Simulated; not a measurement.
Here is the system:

```
CELL_PARAMETERS angstrom
      0.00775     2.27512     2.27512
      2.27512     0.00775     2.27512
      2.27512     2.27512     0.00775
ATOMIC_POSITIONS crystal
  B  0.00013 0.00013 0.00013
  P  0.24987 0.24987 0.24987
```

Calculation: r2SCAN with spin-orbit coupling, rigid bands (plane waves, PAW). Condition of this run: uniaxial stress along [111] of -2 GPa (compression positive) (the target of the relaxation). Cell: cell and atoms relaxed with r2SCAN, then loaded as said.

Question: Predict the conductivity mass (n e² τ/σ) of dilute electrons at 300 K, with σ averaged over directions.

Answer: 0.32 mₑ.

Question: What conductivity effective mass do dilute holes have at 300 K, with the same average over directions?

Answer: 0.39 mₑ. This average hides a strong anisotropy: under this tension, holes are heavier along [111] than across it. Electrons differ much less, and are slightly lighter along [111].

Question: And the band gap?

Answer: 1.39 eV at this level; semilocal functionals usually fall short of the measured gap.

Rigid bands, one relaxation time for all states, no polarons.
